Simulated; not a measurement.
A computed series for Ag2S: pressure series

Take Ag2S in the anti-fluorite structure (space group Fm-3m, No. 225; a model cell, its experimental status unchecked) as the base.

```xyz
3
Lattice="0.0000 3.1181 3.1181 3.1181 0.0000 3.1181 3.1181 3.1181 0.0000" Properties=species:S:1:pos:R:3 pbc="T T T"
S      0.0000     0.0000     0.0000
Ag     1.5591     1.5591     1.5591
Ag     4.6772     4.6772     4.6772
```

Cell and atoms are relaxed at each pressure.

Computed with PBE/PAW, scalar-relativistic without spin-orbit coupling, earlier PAW set.

Notes on the quantities. enthalpy: H = E + PV relative to the base's energy.

```tsv
case	enthalpy	density	shortest interatomic distance
base	–	6.79 g/cm³	2.700 Å
pressure −2 GPa	-0.26 eV/atom	6.56 g/cm³	2.732 Å
pressure −1 GPa	-0.13 eV/atom	6.68 g/cm³	2.715 Å
pressure 3 GPa	+0.37 eV/atom	7.08 g/cm³	2.663 Å
pressure 7 GPa	+0.84 eV/atom	7.40 g/cm³	2.623 Å
pressure 15 GPa	+1.74 eV/atom	7.93 g/cm³	2.564 Å
pressure 30 GPa	+3.28 eV/atom	8.68 g/cm³	2.488 Å
pressure 50 GPa	+5.17 eV/atom	9.43 g/cm³	2.420 Å
pressure 75 GPa	+7.35 eV/atom	10.17 g/cm³	2.359 Å
pressure 100 GPa	+9.39 eV/atom	10.79 g/cm³	2.314 Å
```

Load acts through the strain it causes; cell and atoms are relaxed under it. Whether these cells are dynamically stable was not tested. Competing high-pressure phases were not computed. All final runs are without spin polarisation. This is not the structure that Ag2S has at room temperature and ambient pressure.
